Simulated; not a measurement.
Seebeck coefficient (μV/K, mean over directions) of n-type SiC (P6_3mc) against carrier density, HSE06, rigid bands. Computed gap 3.16 eV; densities at which minority carriers matter at this gap, or further valleys turn the trend, are left out. Conductivity mass 0.34 mₑ (harmonic mean over directions), N_c = 1.0e19 cm⁻³ at 300 K.

```json
[
 {"electron density": "1e16 cm⁻³", "300 K": "-815", "500 K": "-881", "800 K": "-943"},
 {"electron density": "1e17 cm⁻³", "300 K": "-616", "500 K": "[?]", "800 K": "-745"},
 {"electron density": "1e18 cm⁻³", "300 K": "-418", "500 K": "-484", "800 K": "-546"},
 {"electron density": "3e18 cm⁻³", "300 K": "[?]", "500 K": "-390", "800 K": "-452"},
 {"electron density": "1e19 cm⁻³", "300 K": "-226", "500 K": "-289", "800 K": "-349"},
 {"electron density": "3e19 cm⁻³", "300 K": "-145", "500 K": "-201", "800 K": "-258"},
 {"electron density": "1e20 cm⁻³", "300 K": "-75", "500 K": "[?]", "800 K": "-166"},
 {"electron density": "3e20 cm⁻³", "300 K": "-38", "500 K": "-62", "800 K": "-99"},
 {"electron density": "1e21 cm⁻³", "300 K": "-27", "500 K": "-46", "800 K": "-75"}
]
```

**Question.** Complete the blanks.

**Answer.** 
- 1e17 cm⁻³, 500 K: -683
- 3e18 cm⁻³, 300 K: -325
- 1e20 cm⁻³, 500 K: -117

Rigid bands with a gap fixed in temperature, one relaxation time for all states, no polarons or phonon drag, and whether or not such doping can be reached. Spin-orbit coupling is left out. Geometry: cell and atoms relaxed with PBEsol.
